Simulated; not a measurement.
Yb under a change: uniaxial stress, 5 GPa tension along z

Take Yb in the fcc (Cu type) structure (space group Fm-3m, No. 225; a = 5.069 Å as relaxed at the level below, well short of the measured lattice constant) as the base. Axes: x, y, z lie along the cube axes.

Modification: uniaxial stress, 5 GPa tension along z; all other stress components relax to zero.

Computed with plane-wave PAW DFT at the PBEsol level (unnamed code 420 eV), no spin-orbit coupling. Settings: 16×16×16 k-points, 0.05 eV Fermi–Dirac smearing.

The volume per atom rises by 3.027 Å³, from 32.57 Å³ to 35.59 Å³ and the shortest interatomic distance falls by 0.164 Å (3.584 Å → 3.420 Å). The energy rises from −13676.505 to −13676.422 eV/atom and the band gap remains zero. The strain response (xx, yy, zz) comes out as (−4.58, −4.58, +20.05) % (rough).

Cost of the whole job for the changed cell (relaxation, final SCF and bands): roughly 100 core-seconds.

The state of the 4f shell was not checked for lower solutions. Without a gap, meshes like the base's 16×16×16 leave anisotropic stresses uncertain by several tenths of a GPa, and small strain energies with them. Stability under load was not tested beyond the relaxation. Seeded moments were not kept for the base. All final runs are without spin polarisation. Under the tension the cubic cell becomes body-centred tetragonal (I4/mmm) by stretching alone: each atom keeps its 12 neighbours, now at unequal distances.
